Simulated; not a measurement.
Step 2 of the relaxation of Ti on the W site in monolayer 1H WS2, charge 0: positions (Å) and forces (eV/Å). All values below come from PBE, PAW (plane waves to 420 eV). Γ-point k-points, no spin polarisation. The relaxation began from host sites, with small random moves.

```
108
Lattice="19.1244 0.0000 0.0000 -9.5622 16.5622 0.0000 0.0000 0.0000 20.0000" Properties=species:S:1:pos:R:3:forces:R:3 pbc="T T T"
Ti    -0.0044     1.8202    10.0075    0.0027    0.2662   -0.3231
S      1.6646     0.9099    11.5213    0.1169   -0.1473    0.1063
S      1.6770     0.9070     8.4651   -0.1051   -0.1160   -0.1282
W     -1.6651     4.6559     9.9804    0.8114   -0.1311    0.1501
S     -0.0251     3.7387    11.4785    0.0402    0.0140    0.3409
S     -0.0079     3.7339     8.4907   -0.1709   -0.0645   -0.3226
W     -3.2190     7.4100    10.0004    0.2624   -0.1897    0.0039
S     -1.6096     6.4982    11.5508   -0.0620   -0.0415    0.0714
S     -1.6126     6.5158     8.4422   -0.0554   -0.1142   -0.1702
W     -4.7730    10.1303     9.9999    0.0418    0.0443   -0.0338
S     -3.1859     9.2360    11.5821   -0.0520   -0.0855   -0.0309
S     -3.1857     9.2328     8.4160   -0.0847   -0.0556    0.0415
W     -6.3406    12.8463     9.9951   -0.0585    0.3425   -0.0231
S     -4.7540    11.9579    11.5809   -0.0317   -0.0527   -0.0577
S     -4.7498    11.9541     8.4125   -0.0656   -0.0502    0.0854
W     -7.8593    15.6313     9.9914   -0.8066   -0.3065    0.0404
S     -6.3086    14.6789    11.5721   -0.0990    0.0167   -0.0198
S     -6.3054    14.6772     8.4116   -0.1259   -0.0072    0.0463
W      3.3044     1.7674     9.9888   -0.8463    0.7963    0.1162
S      4.8686     0.8846    11.5744    0.0290    0.0261    0.0203
S      4.8721     0.8838     8.4063    0.0380    0.0223    0.0123
W      1.6143     4.6555     9.9822   -0.2199   -0.0250    0.1686
S      3.1920     3.6430    11.5333    0.0113    0.1267    0.1284
S      3.1993     3.6426     8.4527    0.0268    0.1353   -0.2445
W     -0.0025     7.4314     9.9978    0.0381   -0.3609    0.0252
S      1.6113     6.4992    11.5434   -0.0226   -0.0661    0.1454
S      1.6085     6.5155     8.4409    0.0047   -0.1291   -0.1462
W     -1.5972    10.1427     9.9975    0.1515    0.1007   -0.0042
S      0.0022     9.2553    11.5795   -0.0210   -0.1368   -0.0239
S      0.0047     9.2531     8.4180   -0.0219   -0.0690    0.0413
W     -3.1668    12.8742     9.9978   -0.0414    0.0642   -0.0049
S     -1.5801    11.9694    11.5806   -0.0602    0.0185   -0.0878
S     -1.5819    11.9728     8.4145   -0.0324   -0.0325    0.0865
W     -4.7461    15.6200     9.9928    0.4983   -0.1363   -0.0067
S     -3.1576    14.7098    11.5738   -0.0377   -0.0063   -0.0805
S     -3.1578    14.7052     8.4154   -0.0096    0.0144    0.0973
W      6.4268     1.8443     9.9933   -0.2329   -0.3384   -0.0028
S      7.9904     0.9070    11.5751    0.0216    0.0686   -0.0332
S      7.9981     0.9072     8.4169   -0.0196    0.0791    0.0252
W      4.7840     4.5982     9.9949    0.1709   -0.0458    0.0299
S      6.3863     3.6765    11.5677   -0.0494    0.0914    0.0193
S      6.3899     3.6804     8.4242   -0.0315    0.0942   -0.0039
W      3.2224     7.4070     9.9962   -0.2885   -0.1781    0.0068
S      4.7947     6.4492    11.5637   -0.0084   -0.0111    0.0376
S      4.7959     6.4512     8.4308    0.0095    0.0015   -0.0499
W      1.5993    10.1462    10.0020   -0.1309    0.0771   -0.0433
S      3.1912     9.2303    11.5760    0.0672   -0.0007    0.0289
S      3.1915     9.2358     8.4227    0.0745   -0.0063   -0.0071
W     -0.0039    12.8987     9.9974    0.0162   -0.1852    0.0034
S      1.5794    11.9802    11.5774    0.0378   -0.0540   -0.0266
S      1.5805    11.9749     8.4215    0.0452   -0.0100    0.0246
W     -1.5754    15.6348     9.9948   -0.0610   -0.0182    0.0324
S     -0.0034    14.7170    11.5881   -0.0485    0.0419   -0.1151
S     -0.0021    14.7199     8.4080   -0.0072    0.0040    0.1013
W      9.5675     1.8355     9.9992   -0.1307   -0.0769    0.0027
S     11.1230     0.9007    11.5902   -0.0092    0.0858   -0.1022
S     11.1246     0.8988     8.4105    0.0007    0.1218    0.1136
W      7.9748     4.5969    10.0015   -0.0243    0.0968   -0.0359
S      9.5644     3.6765    11.5713   -0.0028    0.0322    0.0480
S      9.5608     3.6775     8.4289    0.0542    0.0430   -0.0324
W      6.3864     7.3776     9.9996   -0.1205   -0.1876   -0.0005
S      7.9712     6.4398    11.5718   -0.0224    0.0431    0.0173
S      7.9708     6.4388     8.4298    0.0170    0.0616    0.0044
W      4.7802    10.1433    10.0014   -0.1198   -0.0906    0.0115
S      6.3692     9.2137    11.5735    0.0593   -0.0063    0.0117
S      6.3669     9.2152     8.4276    0.0782   -0.0148   -0.0215
W      3.1624    12.8890     9.9992    0.1305   -0.0268    0.0053
S      4.7553    11.9735    11.5795    0.0486   -0.0773   -0.0134
S      4.7606    11.9717     8.4254    0.0291   -0.0448    0.0104
W      1.5685    15.6341    10.0006    0.0639    0.0433   -0.0014
S      3.1451    14.7114    11.5869    0.0752    0.0145   -0.1125
S      3.1489    14.7170     8.4159    0.0657   -0.0330    0.1266
W     12.6794     1.8413    10.0017    0.3742   -0.2769   -0.0281
S     14.2455     0.8962    11.5836   -0.0405   -0.0331    0.0456
S     14.2392     0.8919     8.4182    0.0692    0.0071    0.0906
W     11.1523     4.6003    10.0009   -0.1076    0.0647   -0.0227
S     12.7328     3.6756    11.5739   -0.0410    0.1164    0.0360
S     12.7370     3.6794     8.4288   -0.0848    0.0677   -0.0096
W      9.5539     7.3710    10.0030    0.1211   -0.0992   -0.0515
S     11.1460     6.4448    11.5687    0.0346    0.0122    0.0444
S     11.1496     6.4459     8.4347   -0.0136    0.0140   -0.0233
W      7.9643    10.1236     9.9993    0.0415    0.0756    0.0296
S      9.5601     9.2093    11.5758   -0.0030   -0.0335   -0.0219
S      9.5612     9.2064     8.4276   -0.0031   -0.0184    0.0223
W      6.3584    12.8550    10.0054   -0.1683    0.2945   -0.0137
S      7.9648    11.9591    11.5760    0.0229   -0.0129    0.0024
S      7.9593    11.9614     8.4271    0.0480   -0.0252    0.0068
W      4.7284    15.6280    10.0055   -0.1396   -0.1056   -0.0717
S      6.3195    14.6980    11.5692    0.1533   -0.0748    0.0586
S      6.3168    14.6901     8.4381    0.1127   -0.0144   -0.0697
W     15.8058     1.7883    10.0074    0.9720    0.4849   -0.1366
S     17.4726     0.8935    11.4956   -0.1446   -0.0798    0.4094
S     17.4461     0.9023     8.4831    0.0809   -0.1859   -0.1506
W     14.3292     4.6008    10.0034   -0.1332   -0.1271   -0.0282
S     15.9047     3.6588    11.5560    0.0381    0.0245    0.0910
S     15.8936     3.6419     8.4465    0.0019    0.1108   -0.1837
W     12.7458     7.3656    10.0028   -0.0111   -0.0178   -0.0363
S     14.3368     6.4457    11.5700   -0.0403    0.0631    0.0728
S     14.3339     6.4429     8.4330   -0.0272    0.0804   -0.0489
W     11.1606    10.1142    10.0022   -0.0219    0.0942   -0.0228
S     12.7597     9.2046    11.5711   -0.0676   -0.0122    0.0519
S     12.7568     9.2064     8.4302   -0.0498   -0.0580   -0.0162
W      9.5580    12.8735    10.0001    0.2584    0.1709   -0.0233
S     11.1668    11.9594    11.5626   -0.0480   -0.0368    0.0590
S     11.1633    11.9527     8.4341   -0.0478   -0.0109   -0.0355
W      7.9149    15.5958     9.9970    0.1688    0.3466   -0.1091
S      9.5919    14.7443    11.5218   -0.0163   -0.0659    0.3177
S      9.5935    14.7353     8.4696   -0.0884    0.0027   -0.3131
```

The cell's energy here lies 0.33 eV above the relaxed end, reached after 5 steps.
